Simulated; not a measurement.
## PbTiO3: pressure series

Consider PbTiO3 in the cubic perovskite structure (space group Pm-3m, No. 221; a = 3.967 Å).

Cell and atoms are relaxed at each pressure.

Computed with PBE/PAW, no spin-orbit coupling, earlier PAW set.

Computed cases, in order: pressure −2 GPa; pressure −1 GPa; 0 GPa (base); pressure 0.9 GPa; pressure 4.5 GPa; pressure 9 GPa; pressure 15 GPa; pressure 22.5 GPa; pressure 30 GPa.

Between which two neighbouring cases does the gap turn between direct and indirect?

Between pressure 0.9 GPa (1.66 eV, indirect, X → Γ) and pressure 4.5 GPa (1.63 eV, direct at X). The whole series: pressure −2 GPa: 1.67 eV, indirect, X → Γ; pressure −1 GPa: 1.67 eV, indirect, X → Γ; 0 GPa (base): 1.66 eV, indirect, X → Γ; pressure 0.9 GPa: 1.66 eV, indirect, X → Γ; pressure 4.5 GPa: 1.63 eV, direct at X; pressure 9 GPa: 1.60 eV, direct at X; pressure 15 GPa: 1.56 eV, direct at X; pressure 22.5 GPa: 1.51 eV, direct at X; pressure 30 GPa: 1.45 eV, direct at X.

Spin-orbit coupling, missing from the scalar runs, can matter with Pb. Load acts through the strain it causes; cell and atoms are relaxed under it. Whether these cells are dynamically stable was not tested. No other phases were tried under pressure. All final runs are without spin polarisation. Many cubic perovskites are stable only at high temperature; tilts and polar distortions were not tested. This is not the structure that PbTiO3 has at room temperature and ambient pressure.
